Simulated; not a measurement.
# How far PBE and r2SCAN part for Ce, pressure 0.7 GPa

The parent structure is Ce in the fcc (Cu type) structure (space group Fm-3m, No. 225; a = 4.7316 Å).

(Cell as relaxed with PBE.)

Levels (PAW, earlier PAW set): PBE (420 eV, spin-orbit coupling left out); r2SCAN (500 eV, no SOC).

Each level relaxes its own structure.

```json
[
 {"base": "volume per atom", "PBE": "26.48 Å³", "r2SCAN": "25.37 Å³"},
 {"base": "lattice parameter a", "PBE": "4.732 Å", "r2SCAN": "4.664 Å"},
 {"base": "band gap", "PBE": "zero", "r2SCAN": "zero"}
]
```

One thing is altered: cell and atoms relaxed at a pressure of 0.7 GPa.

```
quantity                           PBE  r2SCAN
-----------------------------  -------  ------
shortest interatomic distance  3.326 Å     [?]
band gap                          zero     [?]
```

**Question.** Predict the r2SCAN column.

**Answer.** 
- shortest interatomic distance, r2SCAN: 3.281 Å
- band gap, r2SCAN: zero

PBE's shortest interatomic distance lies 0.045 Å above r2SCAN's (1.4 %); the two agree on the band gap. Neither level is exact; r2SCAN is the comparison here, not a measurement.

Open 4f shells without U are poorly described, and the f state was not checked. Load acts through the strain it causes; cell and atoms are relaxed under it. Whether these cells are dynamically stable was not tested. Starting moments died away, wholly or in part, for the base; another magnetic solution may exist. The final runs are not spin-polarised.
